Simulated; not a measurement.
Consider the following.

```
CELL_PARAMETERS angstrom
      0.00000     3.17552     3.23869
      3.17552     0.00000     3.23869
      3.17552     3.17552     0.00000
ATOMIC_POSITIONS crystal
  Mg 0.75000 0.75000 0.75000
  Mg 0.25000 0.25000 0.25000
  Ge 0.00000 0.00000 0.00000
```

Level of theory: r2SCAN with spin-orbit coupling, rigid bands (plane waves, PAW). Condition of this run: uniaxial stress zz = -2 GPa (compression positive) (the target of the relaxation). How the cell was made: cell and atoms relaxed with r2SCAN, then loaded as said.

Problem. Predict the electron conductivity mass (n e² τ/σ) at 300 K, by direction if it differs.

Solution. 0.31 (x), 0.31 (y), 0.23 (z) mₑ.

Problem. Predict the hole conductivity mass (n e² τ/σ) at 300 K, by direction if it differs.

Solution. 0.39 (x), 0.39 (y), 0.50 (z) mₑ.

Problem. And the band gap?

Solution. 0.33 eV at this level; semilocal functionals usually fall short of the measured gap.

Rigid bands, one relaxation time for all states, no polarons.
